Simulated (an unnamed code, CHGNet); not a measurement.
## Lattice parameter c of PbI2 (R-3m, No. 166) at several levels of theory

No measured value is used here.

```json
[
 {"level (code)": "CHGNet 0.3.0 (CHGNet)", "value (Å)": "23.779"},
 {"level (code)": "CHGNet-r²SCAN (CHGNet)", "value (Å)": "22.176"},
 {"level (code)": "LDA (unnamed code)", "value (Å)": "[?]"},
 {"level (code)": "PBE (unnamed code)", "value (Å)": "[?]"},
 {"level (code)": "PBEsol (unnamed code)", "value (Å)": "21.447"},
 {"level (code)": "PBE-D3(BJ) (unnamed code)", "value (Å)": "21.177"},
 {"level (code)": "PBE-D4 (unnamed code)", "value (Å)": "21.116"}
]
```

Task: What belongs in the gaps?

Result: 
- LDA (unnamed code), value (Å): 20.626
- PBE (unnamed code), value (Å): 23.569

Density-functional levels without +SOC have no spin–orbit coupling. LDA, PBE, PBEsol: the cell comes from a level without a dispersion term, which matters for the spacing of layers, chains or molecules. The unnamed code's density-functional and Hartree–Fock values are scalar-relativistic unless marked +SOC, with PAW data made under PBE.

Machine-learned potentials (CHGNet 0.3.0, CHGNet-r²SCAN) are trained on DFT data, which may include these solids.
